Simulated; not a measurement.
# Refining one setting for a (001) slab of PbTiO3 (cut from a parent of space group no. 221; 10 atoms in the cell)

```
PbTiO3
1.0
    3.88504     0.00000     0.00000
    0.00000     3.88504     0.00000
    0.00000     0.00000    17.95500
Ti Pb O
2 2 6
Direct
  0.50000   0.50000   0.33417
  0.50000   0.50000   0.55528
  0.00000   0.00000   0.44472
  0.00000   0.00000   0.66583
  0.50000   0.00000   0.33417
  0.00000   0.50000   0.33417
  0.50000   0.50000   0.44472
  0.50000   0.00000   0.55528
  0.00000   0.50000   0.55528
  0.50000   0.50000   0.66583
```

Level of theory: PBE, PAW files (plane waves).

The starting cell has typed, rounded lattice constants, without a prior relaxation at this level. The slab is cut from that crystal, and its faces are unrelaxed. Its lattice was rescaled in the plane by a random factor within 2.5 % of one. Spin-orbit coupling is off. Spin polarisation is off, though cut faces can carry moments; a gap of a slab can lie between surface states. In the base run, forces exceed 1 eV/Å.

Held fixed: basis.ecutwfc = 420 eV; kpoints.mp_grid.grid = 5 5 1; hamiltonian.xc = pbe; hamiltonian.pseudopotentials = {kind: paw} (the program's default PAW files); scf.occupations.method = fermi_dirac; scf.occupations.width = 0.1 eV; efield.axis = 3; efield.dipole_correction = true.

ΔF is the free energy per atom less that of the last row (28.0).

The series runs over vacuum between outermost atoms (Å) = 5.0; 6.0; 8.0; 10.0; 12.0; 15.0; 18.0; 22.0; 28.0.

Problem. From which setting on does the largest force stay within 0.01 eV/Å of the last one?

Solution. From vacuum between outermost atoms (Å) = 6.0 on; the one before it is off by 0.015 eV/Å. At 5.0 Å the ramp of the dipole correction lies within the slab's electron density, and the forces sum to 0.043 eV/Å instead of zero, so that row's shift is partly an artefact of the correction in so thin a vacuum. The value it settles on is 2.248 eV/Å at this level of theory and with the other settings as held.

| vacuum between outermost atoms (Å) | ΔF (meV/atom) | largest force (eV/Å) | gap on the mesh (eV) | plane waves | iterations |
|---|---|---|---|---|---|
| 5.0 | -0.40 | 2.233 | 1.446 | 3293 | 15 |
| 6.0 | 0.12 | 2.251 | 1.444 | 3543 | 15 |
| 8.0 | 0.04 | 2.249 | 1.444 | 4159 | 16 |
| 10.0 | 0.02 | 2.249 | 1.444 | 4789 | 16 |
| 12.0 | 0.00 | 2.248 | 1.444 | 5349 | 18 |
| 15.0 | -0.01 | 2.248 | 1.444 | 6255 | 16 |
| 18.0 | 0.00 | 2.248 | 1.444 | 7137 | 17 |
| 22.0 | 0.01 | 2.248 | 1.444 | 8301 | 14 |
| 28.0 | 0.00 | 2.248 | 1.444 | 10113 | 16 |

The gap is read on the k-point mesh of the run and can differ from the gap over the whole zone at this level.

Left out of this page: 2 runs of the series unsound by tests on forces, stress, charge or solver warnings; 1 run of the series outside the window shown, repeating another row's setting, or not comparable.

Keys are those of the program.
